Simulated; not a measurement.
# Pressure series in ZnGeP2

Take ZnGeP₂ in the chalcopyrite structure (space group I-42d, No. 122; a = 5.4999 Å, c = 10.8447 Å) as the base.

Cell and atoms are relaxed at each pressure.

Method: plane-wave PAW DFT at the PBE level (unnamed code 420 eV), scalar-relativistic without spin-orbit coupling.

Notes on the quantities. band gap: an upper bound: an edge found on the path is not a true extremum; the base alone.

```csv
variant,lattice parameter a,band gap
base,5.500 Å,1.14 eV
pressure −2 GPa,5.553 Å,0.98 eV
pressure −1 GPa,5.525 Å,1.08 eV
pressure 2.1 GPa,___,1.19 eV
pressure 4.5 GPa,5.402 Å,1.16 eV
pressure 9 GPa,5.325 Å,1.09 eV
pressure 15 GPa,5.240 Å,1.00 eV
pressure 22.5 GPa,5.155 Å,0.89 eV
pressure 30 GPa,5.084 Å,0.79 eV
```

Problem. What belongs in the blanks?

Solution. 
- pressure 2.1 GPa, lattice parameter a: 5.451 Å

Load acts through the strain it causes; cell and atoms are relaxed under it. Stability against distortions was not tested. No other phases were tried under pressure.
